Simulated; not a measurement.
Pressure series in MgTe

Start from MgTe in the wurtzite structure (space group P6_3mc, No. 186; a = 4.5767 Å, c = 7.4564 Å).

Cell and atoms are relaxed at each pressure.

Level of theory: plane-wave PAW DFT at the r2SCAN level (unnamed code 500 eV), no spin-orbit coupling.

Two rows of this table had their results exchanged by mistake.

```csv
pressure,volume per atom (Å³),shortest distance (Å),band gap
pressure 4.2 GPa,25.68,2.554,3.33 eV
pressure 9 GPa,28.52,2.645,3.58 eV
pressure 18 GPa,30.82,2.714,3.59 eV
pressure 30 GPa,23.04,2.454,2.18 eV
pressure 45 GPa,20.68,2.373,0.83 eV
pressure 60 GPa,18.95,2.317,zero
```

Task: Which two?

Result: The rows for pressure 4.2 GPa and pressure 18 GPa: the volume has to fall steadily with pressure, so 30.82 Å³ belongs to pressure 4.2 GPa and 25.68 Å³ to pressure 18 GPa.

A case with no gap was solved on a k-mesh chosen for an insulator, which is coarse for it. From pressure 45 GPa on, the axis ratios lie over 15 % from the base's, so the cell there is far from its starting form. With Te present, leaving out spin-orbit coupling can change the band edges. Load acts through the strain it causes; cell and atoms are relaxed under it. No phonon test of stability was made. Tetrahedral semiconductors of this kind turn to denser phases somewhere between about 1 and 50 GPa; those were not computed, so compressed cells here can lie past the real transition. The final runs are not spin-polarised. A zero or small gap of MgTe under pressure 60 GPa can be the functional's error rather than a property of the material.
